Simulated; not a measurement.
Base system: LaF3 (space group P6_3/mmc, No. 194; a = 4.1293 Å, c = 7.2869 Å). This is the idealised high-symmetry parent of the tysonite structure, kept by symmetry; real LaF3 is trigonal (P-3c1) at ambient conditions, with a larger cell.

The change: a hydrostatic pressure of 10 GPa.

Levels (PAW): PBEsol (420 eV, no spin-orbit coupling); PBEsol+SOC (420 eV, noncollinear with spin-orbit coupling).

The geometry is relaxed with PBEsol.

| Item | Result |
|---|---|
| PBEsol pressure | 99.9 kbar |
| PBEsol band gap | 6.34 eV |
| PBEsol smallest direct gap | 6.43 eV |

With PBEsol+SOC at the same geometry, the pressure remains 99.9 kbar; the band gap decreases by 0.09 eV (6.34 eV → 6.25 eV); the smallest direct gap decreases by 0.09 eV, from 6.43 eV to 6.34 eV.

Single points use the geometry relaxed with PBEsol. The spin-orbit shifts are approximate. Load acts through the strain it causes; cell and atoms are relaxed under it. No phonon test of stability was made. Competing high-pressure phases were not computed.
